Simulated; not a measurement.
Seebeck coefficient (μV/K, mean over directions) of n-type LiH (Fm-3m) against carrier density, PBEsol, rigid bands. Computed gap 2.73 eV; densities at which minority carriers matter at this gap, or further valleys turn the trend, are left out. Conductivity mass 0.28 mₑ (harmonic mean over directions), N_c = 2.5e19 cm⁻³ at 300 K.

```
electron density  300 K  500 K
----------------  -----  -----
1e16 cm⁻³             …   -956
1e17 cm⁻³          -691   -757
1e18 cm⁻³          -493   -559
3e18 cm⁻³          -399   -465
1e19 cm⁻³          -298   -362
3e19 cm⁻³          -209   -270
1e20 cm⁻³          -123      …
3e20 cm⁻³           -65   -103
1e21 cm⁻³           -30    -49
```

Problem. Complete the blanks.

Solution. 
- 1e16 cm⁻³, 300 K: -890
- 1e20 cm⁻³, 500 K: -175

Rigid bands with a gap fixed in temperature, one relaxation time for all states, no polarons or phonon drag, and whether or not such doping can be reached. Spin-orbit coupling is left out.
